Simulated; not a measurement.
Surface energy of the (211) surface of bcc V in its 1x1 cell, outermost plane spacing 1.22 Å in the ideal cut, worked from total energies, which count from the potentials' own zero.

These are PBEsol, at the PBE geometry (plane waves to 420 eV, PAW) values and carry that method's errors.

Slab: 9 atoms, 9.8 Å thick at the start (thin: gaps and levels are the slab's own); k 14x9x1, smearing 0.1 eV, dipole-corrected; single point; on the structure that PBE left under its start's symmetry; no spin, no spin-orbit, no U.

```
quantity                                            value
-----------------------------------------  --------------
slab, V9                                   -25963.4631 eV
bulk cell, V, on the slab's in-plane mesh   -2885.2795 eV
area of one face                                11.002 Å²
```

**Question.** What surface energy follows, as the mean over the slab's two faces?

**Answer.** the slab holds N = 9 bulk cells, so E(slab) − N·E(bulk) = 4.052 eV. Divided by 2A = 22.00 Å² this is 184.2 meV/Å², and with 1 eV/Å² = 16.02 J/m², γ = 2.95 J/m².
